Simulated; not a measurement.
Band offset of AlN/GaN (001) on SiC by the potential line-up, from a (001) superlattice of 10 double layers of AlN and 4 of GaN (both in the zinc blende type), in-plane lattice that of SiC; the cell holds Al10N14Ga4 (AlN and GaN held in this type, which need not be the stable form). Offsets are the edge of GaN less that of AlN.

Values marked by level come from PBE (plane waves to 420 eV, PAW); HSE06 (plane waves to 420 eV, PAW). Geometries and values that name no level are of the first. No spin–orbit coupling; PBE gaps are too small against experiment. Its k-point mesh 8×8×1, Fermi–Dirac width 0.01 eV. HSE06 ran on meshes of its own (6×6×5, 6×6×4); its edges and gaps are taken over the mesh and over extra points off it, mostly where PBE has its edges.

```json
[
 {"quantity (eV)": "valence edge over the bulk's mean potential (HSE06)", "AlN": "2.550", "GaN": "3.790"},
 {"quantity (eV)": "conduction edge over the same (HSE06)", "AlN": "7.054", "GaN": "6.681"}
]
```

In the superlattice the mean electrostatic potential energy in GaN lies -0.240 eV against that in AlN (PBE).

### Question
Work out the offsets and the type of alignment.

### Answer
Valence: 3.790 − (2.550) + (-0.240) = +1.00 eV. Conduction: 6.681 − (7.054) + (-0.240) = -0.61 eV. The junction is type I (straddling).
